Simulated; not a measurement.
Start from InP in the zinc blende structure (space group F-43m, No. 216; a = 5.8782 Å).

Perturbation: every P is replaced by Bi, then cell and atoms are relaxed.

Levels (PAW): PBEsol (420 eV, scalar-relativistic without spin-orbit coupling); r2SCAN (500 eV, no spin-orbit coupling).

The geometry is relaxed with PBEsol.

- PBEsol pressure: 0.0 GPa

With r2SCAN at the same geometry, the pressure goes from zero to 0.6 GPa.

Single points use the geometry relaxed with PBEsol. Their cutoffs differ, which shifts pressures a little. No phonon test of stability was made. For InBi in this form, whether it has been made was not checked.
